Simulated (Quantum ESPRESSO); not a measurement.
Parameter sweep on InN (P6_3mc, 12 atoms in the cell)

```
InN
1.0
    3.48522     0.00000     0.00000
   -1.74261     3.01829     0.00000
    0.00000     0.00000    17.10183
In N
6 6
Cartesian
  0.00000   0.00000   0.00000
  0.00000   0.00000   8.55091
  1.74261   1.00610  14.25010
  0.00000   2.01219   5.69918
  1.74261   1.00610   2.84745
  0.00000   2.01219  11.39837
  0.00000   0.00000  14.95726
  0.00000   0.00000   6.40634
  1.74261   1.00610  12.10553
  0.00000   2.01219   3.55461
  1.74261   1.00610   0.70973
  0.00000   2.01219   9.26064
```

Base run A: PBE, GBRV 1.5 ultrasoft (PBE) pseudopotentials (Quantum ESPRESSO), self-consistent single point.

Its settings: ecutwfc = 40 Ry; ecutrho = 200 Ry; occupations = smearing; smearing = cold; degauss = 0.0036749 Ry; potentials = {In: in_pbe_v1.4.uspp.F.UPF, N: n_pbe_v1.2.uspp.F.UPF}; K_POINTS = automatic 6 6 1 0 0 0; conv_thr = 1e-09 Ry.

The starting cell was generated: these elements placed on a structure prototype, without a prior relaxation; it need not be a known phase or ordering of this composition. Its lattice was rescaled by a random factor within 2.5 % of one. In the base run, with a pressure of about 8 GPa the cell is away from its equilibrium volume at this level. The run gives no clean gap (levels at the Fermi energy touch, overlap or are partly filled at this smearing), which alone does not show that the compound is a metal. Without a gap this mesh is coarse (it stands for a supercell whose shortest vector is 17 Å).

ΔF is the free energy per atom less that of run A. 

Run A gave: pressure (GPa) 8.46; largest force (eV/Å) 0.107; iterations 13.

Runs:
- B: mixing_beta = 0.05
- C: mixing_beta = 0.1
- D: mixing_beta = 0.2
- E: mixing_beta = 0.3
- F: mixing_beta = 0.4
- G: mixing_beta = 0.5
- H: mixing_beta = 0.6
- I: mixing_beta = 0.8
- J: mixing_beta = 0.9

Task: Which runs reach the base run's state, and which is quickest in iterations?

Result: Runs B, C, D, E, F, G, H, I, J ended on the same solution as A (within 1 meV/atom). The fewest iterations to that state were 12 (E, F, G, H, I); the most were 20.

| run | ΔF (meV/atom) | pressure (GPa) | largest force (eV/Å) | iterations |
|---|---|---|---|---|
| A | 0.00 | 8.46 | 0.107 | 13 |
| B | 0.00 | 8.45 | 0.107 | 20 |
| C | 0.00 | 8.46 | 0.107 | 19 |
| D | 0.00 | 8.46 | 0.107 | 13 |
| E | 0.00 | 8.45 | 0.107 | 12 |
| F | 0.00 | 8.46 | 0.107 | 12 |
| G | 0.00 | 8.45 | 0.107 | 12 |
| H | 0.00 | 8.46 | 0.107 | 12 |
| I | 0.00 | 8.46 | 0.107 | 12 |
| J | 0.00 | 8.46 | 0.107 | 13 |
